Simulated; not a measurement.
## A computed series for InSb: response to strain and stress

Start from InSb in the rock salt structure (space group Fm-3m, No. 225; a = 6.0878 Å), not the zinc blende structure that it has at ambient pressure. Axes: x, y, z lie along the cube axes.

Atoms relax in every strained cell; under biaxial strain the out-of-plane vector relaxes, under stress the whole cell.

Level of theory: Kohn–Sham DFT with the r2SCAN functional, run with PAW and 500 eV plane waves, no spin-orbit coupling.

Base values:

The pressure comes out as 0.0 GPa.

Task: The aim is a pressure between 1.5 GPa and 2.4 GPa. Which of these changes reaches it?
A) uniaxial strain ε_yy = +1.34 %
B) strain (xx, yy, zz, yz, xz, xy) = (−0.71, +0.36, −0.35, −0.08, +0.99, −0.87) %
C) isotropic strain −1.11 %
D) shear ε_xy = −0.80 %

Result: C, isotropic strain −1.11 %. It gives 2.0 GPa; strain (xx, yy, zz, yz, xz, xy) = (−0.71, +0.36, −0.35, −0.08, +0.99, −0.87) % gives 0.4 GPa; shear ε_xy = −0.80 % gives 0.0 GPa; uniaxial strain ε_yy = +1.34 % gives -0.7 GPa. Changes not listed may reach it too

Relaxations can't break the symmetry they start with, and stability was not tested.
